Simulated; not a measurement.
A computed series for GeS: response to strain

The parent structure is GeS in the GeS type structure (space group Pnma, No. 62; a = 10.661 Å, b = 3.681 Å, c = 4.356 Å; layered, stacked along the Cartesian x axis). Axes: x, y, z lie along a, b, c of the conventional cell.

Strains are applied to the cell and any free atomic positions relax; under biaxial strain the out-of-plane vector relaxes too.

The values are results of Kohn–Sham DFT with the PBE-D3(BJ) functional, run with PAW and 420 eV plane waves, scalar-relativistic without spin-orbit coupling, not measurements.

Notes on the quantities. energy relative to the base: free energy F.

```csv
change,energy relative to the base,volume per atom,band gap
base,0 meV/atom,21.37 Å³,1.24 eV
"biaxial strain +0.22 %, plane normal [001], relaxed out of plane",–,21.39 Å³,1.22 eV
isotropic strain +2.07 %,+14 meV/atom,22.72 Å³,1.42 eV
isotropic strain +2.50 %,+19 meV/atom,23.01 Å³,1.44 eV
uniaxial strain ε_xx = +1.43 %,+1.2 meV/atom,21.67 Å³,1.17 eV
uniaxial strain ε_zz = −0.95 %,+0.4 meV/atom,21.16 Å³,1.15 eV
tensor shear ε_yz = −0.47 %,+0.2 meV/atom,21.37 Å³,1.24 eV
```

Stability against distortions was not tested. The program warned that a D3 coordination switch lies within reach, so dispersion energies are less smooth here.
